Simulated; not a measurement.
## Effect of Nb → Sb on NbRu

Consider NbRu (space group P4/mmm, No. 123; a = 3.0205 Å, c = 3.3920 Å).

Perturbation: Sb takes the place of Nb on all its sites; the structure is relaxed again.

Level of theory: PBEsol, PAW, 420 eV (scalar-relativistic without spin-orbit coupling). Γ-centred 15×15×14 mesh, Fermi–Dirac width 0.05 eV.

The density goes up by 0.58 g/cm³ to 10.99 g/cm³ and the lattice parameter a rises by 0.127 Å to 3.148 Å. The c/a ratio drops by 0.043 (1.123 → 1.080) and the space group stays P4/mmm (No. 123). The shortest interatomic distance grows by 0.0732 Å, from 2.727 Å to 2.801 Å and the band gap remains zero.

Final structure:

```
RuSb
1.0
    3.14752     0.00000     0.00000
    0.00000     3.14752     0.00000
    0.00000     0.00000     3.39972
Sb Ru
1 1
Direct
  0.00000   0.00000   0.00000
  0.50000   0.50000   0.50000
```

Stability against distortions was not tested. As relaxed here, RuSb is a hypothetical phase, not in the database extracts checked. All final runs are without spin polarisation. An odd electron count without spin: RuSb and NbRu. Magnetism was not tested for either.
